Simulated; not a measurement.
# ZnF2, response to strain

Base system: ZnF2 in the rutile structure (space group P4_2/mnm, No. 136; a = 4.717 Å, c = 3.129 Å). Axes: x, y, z lie along a, b, c of the conventional cell.

Strains are applied to the cell and any free atomic positions relax; under biaxial strain the out-of-plane vector relaxes too.

Method: PBEsol (plane waves to 420 eV, PAW, no spin-orbit coupling).

Notes on the quantities. pressure: mean of the normal stresses, compression positive.

```csv
change,width of the top valence band,out-of-plane strain,gap character,pressure
base,1.21 eV,–,direct at Γ,0.00 GPa
"biaxial strain +0.60 %, plane normal [001], relaxed out of plane",1.14 eV,-0.55 %,direct at Γ,-0.52 GPa
"biaxial strain +1.20 %, plane normal [001], relaxed out of plane",1.07 eV,-1.08 %,direct at Γ,-1.02 GPa
"biaxial strain +1.80 %, plane normal [001], relaxed out of plane",1.02 eV,-1.59 %,–,-1.49 GPa
"biaxial strain +2.40 %, plane normal [001], relaxed out of plane",0.97 eV,-2.07 %,"indirect, R → Γ",-1.95 GPa
```

Stability against distortions was not tested.

The program is a quantum-chemistry and plane-wave code.
